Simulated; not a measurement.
Reference: ZnS (P6_3mc), PBEsol, rigid bands (plane waves, PAW, scalar-relativistic); axes and stresses refer to this cell.

```
ZnS
1.0
    3.78211     0.00000     0.00000
   -1.89106     3.27541     0.00000
    0.00000     0.00000     6.20778
Zn S
2 2
Direct
  0.33333   0.66667   0.00041
  0.66667   0.33333   0.50041
  0.33333   0.66667   0.37459
  0.66667   0.33333   0.87459
```

The hole mass along x comes out as 0.94 mₑ, the band gap is 2.15 eV and the electron mass along z is 0.166 mₑ.

Task: Change: functional r2SCAN on the same cell. What happens to hole mass along x, band gap, electron mass along z?

Result: hole mass along x moves little, to 0.94 mₑ; band gap rises to 2.87 eV; electron mass along z grows to 0.189 mₑ.

Task: Change: hydrostatic pressure -2 GPa. What happens to hole mass along x, band gap, electron mass along z?

Result: hole mass along x rises to 0.98 mₑ; band gap falls to 2.04 eV; electron mass along z moves little, to 0.162 mₑ.

Task: Change: hydrostatic pressure 15 GPa. What happens to hole mass along x, band gap, electron mass along z?

Result: hole mass along x shrinks to 0.79 mₑ; band gap goes up to 2.76 eV; electron mass along z rises to 0.180 mₑ.

Task: Change: hydrostatic pressure 5 GPa. What happens to hole mass along x, band gap, electron mass along z?

Result: hole mass along x shrinks to 0.87 mₑ; band gap grows to 2.40 eV; electron mass along z grows to 0.173 mₑ.

Masses are for dilute carriers at 300 K, harmonic means over directions unless an axis is named. Spin-orbit coupling is left out unless a row names it. Stresses and pressures are the targets of the relaxation.  The structure type is held under load, also where the real crystal would transform.

ZnS (P6_3mc) is not the form stable at room temperature and pressure; it is a metastable, high-pressure, high- or low-temperature or hypothetical form.
